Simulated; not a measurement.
## Amorphous silicon oxynitride (Si₂₄O₃₆N₈)

It comes from a melt-quench run on a machine-learned potential (CHGNet), relaxed afterwards by DFT. O and N atoms were pushed apart under 1.9 Å during the dynamics, to hinder bonds among them. The hot cell started wider than the set density and was brought back towards it in steps. It is the lowest in DFT energy of 2 quenches. It is a model cell: composition and starting density were chosen by hand, and all elements were melted together. No dispersion term was used. It was annealed in between by ab initio MD, 81 steps of 2.0 fs from 1815 K.

Methods: PBE, scalar-relativistic without spin-orbit coupling; r2SCAN, scalar-relativistic without spin-orbit coupling; HSE06, scalar-relativistic without spin-orbit coupling. Geometry, pressure, stress and energy are those of the PBE run. Its sampling: a 2×2×2 Γ-centred mesh; Fermi-Dirac width 0.02 eV; no spin polarisation. Other functionals are single points at the zone centre (r2SCAN at 500 eV; exact exchange cut at the cell's faces), free to take moments where seeds were set. At PBE the levels at the filled edge of the gap are localised (band-tail or defect states), and the nearest spread-out levels lie 3.7 eV apart at the zone centre.

```json
{
 "number_of_atoms_in_the_cell": "68",
 "Density (volume relaxed, without dispersion)": "2.39 g/cm³",
 "volume_per_atom": "94.0 bohr³",
 "Pressure on a 2×2×2 Γ-centred mesh": "-0.3 kbar",
 "Largest force and stress component on that mesh (the relaxation ran on the zone centre alone)": "0.06 eV/Å and 2.8 GPa",
 "Level gap on a 2×2×2 Γ-centred mesh (PBE)": "2.72 eV",
 "Level gap at the zone centre (PBE)": "2.73 eV",
 "Level gap at the zone centre (r2SCAN)": "3.19 eV",
 "Level gap at the zone centre (HSE06)": "4.11 eV"
}
```

Bonds are counted up to Si-Si 2.60 Å, Si-O 2.10 Å, Si-N 2.04 Å, O-O 1.58 Å, O-N 1.64 Å, N-N 1.70 Å. Two cations that share two anions don't count as bonded, nor two that share one unless they lie closer than Si-Si 2.38 Å.

```yaml
Mean coordination of Si by anions: 4.00 (1 with 2, 21 with 4, 2 with 5)
Mean coordination of O: 2.08 (33 with 2, 3 with 3)
Mean coordination of N: 2.88 (1 with 2, 7 with 3; includes one N-N bond, a defect left in this cell)
Mean Si-O bond: 1.670 Å (spread 0.068 Å, 75 counted)
Mean Si-N bond: 1.733 Å (spread 0.054 Å, 21 counted)
```

Its density started from a set value of 2.36 g/cm³. The quench (nominally 600 K/ps over its main leg) was far faster than any real one, so the model tends to hold more defects than a real film. Values belong to this one cell and scatter from quench to quench. The volume was free in the relaxation, at fixed shape. Stress components on the final sampling reach 2.8 GPa.
